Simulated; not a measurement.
The structure below was relaxed with r2SCAN, without spin-orbit coupling.

Space group P6₃/mmc (No. 194); a = 2.8872 Å, b = 2.8872 Å, c = 5.1203 Å, α = 90.00°, β = 90.00°, γ = 120.00°

```
atom  site  symmetry       x       y       z
----  ----  --------  ------  ------  ------
Ta      2d      -6m2  0.6667  0.3333  0.2500
```

**Question.** Write out a cell with all atoms.

**Answer.** 
```
Ta
1.0
    2.88717     0.00000     0.00000
   -1.44359     2.50036     0.00000
    0.00000     0.00000     5.12030
Ta
2
Direct
  0.33333   0.66667   0.75000
  0.66667   0.33333   0.25000
```
This is the conventional cell.

No phonon test of stability was made. The final runs are not spin-polarised. The cell was made from Cd by this change: Cd → Ta; the result is a model cell, its experimental status unchecked. This is not the structure that Ta has at room temperature and ambient pressure.
